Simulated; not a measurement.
Start of a relaxation of (MgTe)4/(CdTe)8 zinc blende (111) superlattice on MgTe (MgTe held in this type, which need not be the stable form):

```xyz
24
Lattice="4.6033 0.0000 0.0000 -2.3016 3.9865 0.0000 0.0000 0.0000 45.9663" Properties=species:S:1:pos:R:3 pbc="T T T"
Mg     0.0000     0.0000     0.0000
Te     0.0000     0.0000     2.8189
Mg     0.0000     2.6577     3.7586
Te     0.0000     2.6577     6.5775
Mg     2.3016     1.3288     7.5171
Te     2.3016     1.3288    10.3360
Mg     0.0000     0.0000    11.2757
Te     0.0000     0.0000    14.0946
Cd     0.0000     2.6577    15.0612
Te     0.0000     2.6577    17.9611
Cd     2.3016     1.3288    18.9277
Te     2.3016     1.3288    21.8276
Cd     0.0000     0.0000    22.7942
Te     0.0000     0.0000    25.6941
Cd     0.0000     2.6577    26.6607
Te     0.0000     2.6577    29.5606
Cd     2.3016     1.3288    30.5272
Te     2.3016     1.3288    33.4271
Cd     0.0000     0.0000    34.3938
Te     0.0000     0.0000    37.2936
Cd     0.0000     2.6577    38.2603
Te     0.0000     2.6577    41.1602
Cd     2.3016     1.3288    42.1268
Te     2.3016     1.3288    45.0267
```

All values below come from PBE (plane waves to 420 eV, PAW). No spin–orbit coupling. Its k-point mesh 6×6×1, Fermi–Dirac width 0.01 eV.

Held fixed: cell quantities a, b, angles; free forces relaxed under 0.02 eV/Å.

What does it relax into, and how much energy is released?

The energy falls by 0.033 eV, and the end has space group P3m1, which the start had and the run cannot lower.

```xyz
24
Lattice="4.6033 0.0000 0.0000 -2.3016 3.9865 0.0000 0.0000 0.0000 45.9675" Properties=species:S:1:pos:R:3 pbc="T T T"
Mg     0.0000     0.0000    -0.0171
Te     0.0000     0.0000     2.8049
Mg     0.0000     2.6577     3.7429
Te     0.0000     2.6577     6.5623
Mg     2.3016     1.3288     7.5004
Te     2.3016     1.3288    10.3206
Mg     0.0000     0.0000    11.2546
Te     0.0000     0.0000    14.0738
Cd     0.0000     2.6577    15.0877
Te     0.0000     2.6577    17.9432
Cd     2.3016     1.3288    18.9508
Te     2.3016     1.3288    21.8104
Cd     0.0000     0.0000    22.8202
Te     0.0000     0.0000    25.6801
Cd     0.0000     2.6577    26.6895
Te     0.0000     2.6577    29.5491
Cd     2.3016     1.3288    30.5579
Te     2.3016     1.3288    33.4172
Cd     0.0000     0.0000    34.4254
Te     0.0000     0.0000    37.2844
Cd     0.0000     2.6577    38.2928
Te     0.0000     2.6577    41.1515
Cd     2.3016     1.3288    42.1649
Te     2.3016     1.3288    45.0279
```
